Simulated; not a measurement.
Starting structure for the (21-30) surface of bulk hexagonal BN (AA') in its 1x1 cell (cut with top plane B + N, bottom plane B + N), outermost plane spacing 0.27 Å in the ideal cut.

```
CELL_PARAMETERS angstrom
      6.62101     0.00000     0.00000
      0.00000     6.63144     0.00000
      0.00000     0.00000    28.00000
ATOMIC_POSITIONS crystal
  B  0.25000 0.21429 0.29001
  N  0.75000 0.21429 0.29001
  B  0.75000 0.42857 0.29978
  N  0.25000 0.42857 0.29978
  B  0.25000 0.85714 0.31931
  N  0.75000 0.85714 0.31931
  B  0.75000 0.07143 0.32908
  N  0.25000 0.07143 0.32908
  B  0.25000 0.50000 0.34861
  N  0.75000 0.50000 0.34861
  B  0.75000 0.71429 0.35838
  N  0.25000 0.71429 0.35838
  B  0.25000 0.14286 0.37791
  N  0.75000 0.14286 0.37791
  B  0.75000 0.35714 0.38768
  N  0.25000 0.35714 0.38768
  B  0.25000 0.78571 0.40721
  N  0.75000 0.78571 0.40721
  B  0.75000 0.00000 0.41698
  N  0.25000 0.00000 0.41698
  B  0.25000 0.42857 0.43651
  N  0.75000 0.42857 0.43651
  B  0.75000 0.64286 0.44628
  N  0.25000 0.64286 0.44628
  B  0.25000 0.07143 0.46582
  N  0.75000 0.07143 0.46582
  B  0.75000 0.28571 0.47558
  N  0.25000 0.28571 0.47558
  B  0.25000 0.71429 0.49512
  N  0.75000 0.71429 0.49512
  B  0.75000 0.92857 0.50488
  N  0.25000 0.92857 0.50488
  B  0.25000 0.35714 0.52442
  N  0.75000 0.35714 0.52442
  B  0.75000 0.57143 0.53418
  N  0.25000 0.57143 0.53418
  B  0.25000 0.00000 0.55372
  N  0.75000 0.00000 0.55372
  B  0.75000 0.21429 0.56349
  N  0.25000 0.21429 0.56349
  B  0.25000 0.64286 0.58302
  N  0.75000 0.64286 0.58302
  B  0.75000 0.85714 0.59279
  N  0.25000 0.85714 0.59279
  B  0.25000 0.28571 0.61232
  N  0.75000 0.28571 0.61232
  B  0.75000 0.50000 0.62209
  N  0.25000 0.50000 0.62209
  B  0.25000 0.92857 0.64162
  N  0.75000 0.92857 0.64162
  B  0.75000 0.14286 0.65139
  N  0.25000 0.14286 0.65139
  B  0.25000 0.57143 0.67092
  N  0.75000 0.57143 0.67092
  B  0.75000 0.78571 0.68069
  N  0.25000 0.78571 0.68069
  B  0.25000 0.21429 0.70022
  N  0.75000 0.21429 0.70022
  B  0.75000 0.42857 0.70999
  N  0.25000 0.42857 0.70999
```

Method: PBE with D3(BJ) dispersion (plane waves to 420 eV, PAW).

Set-up: 60 atoms, B30N30, 11.8 Å thick at the start; mesh 4x4x1; 0.025 eV smearing; dipole correction on; all atoms relaxed; symmetry of the start imposed; no spin, no spin-orbit, no U.

Which atoms move most when this structure relaxes, how far, and what energy is gained?

the energy falls by 6.25 eV. Moves over a fifth of the largest (Å, atoms counted from 1):

| atom | Δx | Δy | Δz |
|---|---|---|---|
| B3 | 0.00 | -0.26 | 0.30 |
| B57 | 0.00 | 0.26 | -0.30 |
| B1 | 0.00 | 0.20 | 0.16 |
| B59 | 0.00 | -0.20 | -0.16 |
| B5 | 0.00 | 0.06 | 0.16 |
| B55 | 0.00 | -0.06 | -0.16 |
| N4 | 0.00 | 0.07 | -0.15 |
| N58 | 0.00 | -0.07 | 0.15 |
| N8 | 0.00 | -0.01 | -0.15 |
| N54 | 0.00 | 0.01 | 0.15 |
| B9 | 0.00 | -0.02 | -0.14 |
| B51 | 0.00 | 0.02 | 0.14 |
| N10 | 0.00 | 0.02 | 0.10 |
| N16 | 0.00 | 0.00 | -0.10 |
| N46 | 0.00 | 0.00 | 0.10 |
| N52 | 0.00 | -0.02 | -0.10 |
| B15 | 0.00 | -0.02 | 0.09 |
| N22 | 0.00 | 0.00 | 0.09 |
| N28 | 0.00 | -0.01 | -0.08 |
| N34 | 0.00 | 0.01 | 0.08 |
| N40 | 0.00 | 0.00 | -0.09 |
| B45 | 0.00 | 0.02 | -0.09 |

Path of the relaxation:

```
step  E − E_final (eV)  largest force component (eV/Å)
----  ----------------  ------------------------------
1                6.251                           6.726
2                2.140                           3.794
3                0.413                           2.951
4                0.099                           0.516
6                0.017                           0.258
7                0.002                           0.067
8                0.000                           0.048
9                0.000                           0.009
```
